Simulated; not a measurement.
Base system: TiO$_{2}$ in the anatase structure (space group I4_1/amd, No. 141; a = 3.7698 Å, c = 9.5518 Å).

It is then changed as follows: a hydrostatic pressure of 30 GPa.

Levels (PAW): PBEsol (420 eV, spin-orbit coupling left out); HSE06 (420 eV, no SOC).

The geometry is relaxed with PBEsol.

| Quantity | Value |
|---|---|
| PBEsol lowest conduction level above the VBM at special points | Γ 1.73 eV; M 2.36 eV; S₀ 2.77 eV |

With HSE06 at the same geometry, the lowest conduction level above the VBM at special points becomes Γ 3.30 eV; M 3.99 eV; S₀ 4.39 eV (PBEsol: Γ 1.73 eV; M 2.36 eV; S₀ 2.77 eV).

Single points use the geometry relaxed with PBEsol. HSE06 gaps are upper bounds (no full band path). The levels and masses belong to the bands next to the band gap. Load acts through the strain it causes; cell and atoms are relaxed under it. No phonon test of stability was made. No other phases were tried under pressure. The final runs are not spin-polarised.
